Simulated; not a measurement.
A computed series for ZnCu2SnSe4: element substitutions

The parent structure is ZnCu2SnSe4 (space group I-4, No. 82; a = 5.7637 Å, c = 11.5262 Å).

Each row replaces one element on all its sites; cell and atoms are relaxed.

Computed with PBE (PAW; 420 eV plane waves; without spin-orbit coupling), earlier PAW set.

```csv
case,band gap,lattice parameter a,c/a ratio
base,zero,5.764 Å,2.000
Se → Br,?,?,?
Sn → Pt,zero,5.603 Å,2.014
Sn → Be,zero,5.493 Å,1.984
```

Task: Complete the table.

Result: 
- Se → Br, band gap: 0.51 eV
- Se → Br, lattice parameter a: 6.820 Å
- Se → Br, c/a ratio: 1.611

Whether these cells are dynamically stable was not tested. As relaxed here, ZnCu2SnBr4, ZnCu2PtSe4 and BeZnCu2Se4 are hypothetical phases, not in the database extracts checked. No Hubbard U is applied. The final runs are not spin-polarised. ZnCu2SnBr4 changed shape or symmetry markedly on relaxing and may have left the parent's structure type. ZnCu2PtSe4 has a high density of states at the Fermi level and may be magnetic at this level. Gaps under 0.05 eV, about the width of the smearing, are given as zero. A zero or small gap of ZnCu2SnSe4 can be the functional's error rather than a property of the material.
